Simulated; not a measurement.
Start of a relaxation of NiGe (MnP type start, 16-atom cell) (held in this type by symmetry, stable or not):

```yaml
crystal:
  lattice:
    - [-5.32965, 3.45092, 0.00000]
    - [5.32965, 3.45092, 0.00000]
    - [0.00000, -3.45092, -5.77073]
  atoms:
    - { symbol: Ge, position: [0.67330, 0.49438, 0.41768] }
    - { symbol: Ge, position: [0.17330, 0.99438, 0.41768] }
    - { symbol: Ge, position: [0.82670, 0.00562, 0.58232] }
    - { symbol: Ge, position: [0.32670, 0.50562, 0.58232] }
    - { symbol: Ge, position: [0.74438, 0.42329, 0.91768] }
    - { symbol: Ge, position: [0.24438, 0.92329, 0.91768] }
    - { symbol: Ge, position: [0.75562, 0.07671, 0.08232] }
    - { symbol: Ge, position: [0.25562, 0.57671, 0.08232] }
    - { symbol: Ni, position: [0.52676, 0.03472, 0.31148] }
    - { symbol: Ni, position: [0.02676, 0.53472, 0.31148] }
    - { symbol: Ni, position: [0.97324, 0.46528, 0.68852] }
    - { symbol: Ni, position: [0.47324, 0.96528, 0.68852] }
    - { symbol: Ni, position: [0.78471, 0.77676, 0.81148] }
    - { symbol: Ni, position: [0.28471, 0.27676, 0.81148] }
    - { symbol: Ni, position: [0.71529, 0.72324, 0.18852] }
    - { symbol: Ni, position: [0.21529, 0.22324, 0.18852] }
```

Level of theory: r2SCAN (plane waves to 500 eV, PAW). No spin–orbit coupling; the runs are not spin-polarised. Its k-point mesh 6×6×6, Fermi–Dirac width 0.05 eV.

Held fixed: nothing of the cell; free forces relaxed under 0.03 eV/Å.

Question: What does it relax into, and how much energy is released?

Answer: The energy falls by 0.133 eV, and the end has space group Pnma, which the start had and the run cannot lower.

```yaml
crystal:
  lattice:
    - [-5.32354, 3.44434, 0.00000]
    - [5.32354, 3.44434, 0.00000]
    - [0.00000, -3.44434, -5.80018]
  atoms:
    - { symbol: Ge, position: [0.67727, 0.48692, 0.41419] }
    - { symbol: Ge, position: [0.17727, 0.98692, 0.41419] }
    - { symbol: Ge, position: [0.82273, 0.01308, 0.58581] }
    - { symbol: Ge, position: [0.32273, 0.51308, 0.58581] }
    - { symbol: Ge, position: [0.73692, 0.42727, 0.91419] }
    - { symbol: Ge, position: [0.23692, 0.92727, 0.91419] }
    - { symbol: Ge, position: [0.76308, 0.07273, 0.08581] }
    - { symbol: Ge, position: [0.26308, 0.57273, 0.08581] }
    - { symbol: Ni, position: [0.52660, 0.03156, 0.30816] }
    - { symbol: Ni, position: [0.02660, 0.53156, 0.30816] }
    - { symbol: Ni, position: [0.97340, 0.46844, 0.69184] }
    - { symbol: Ni, position: [0.47340, 0.96844, 0.69184] }
    - { symbol: Ni, position: [0.78156, 0.77660, 0.80816] }
    - { symbol: Ni, position: [0.28156, 0.27660, 0.80816] }
    - { symbol: Ni, position: [0.71844, 0.72340, 0.19184] }
    - { symbol: Ni, position: [0.21844, 0.22340, 0.19184] }
```
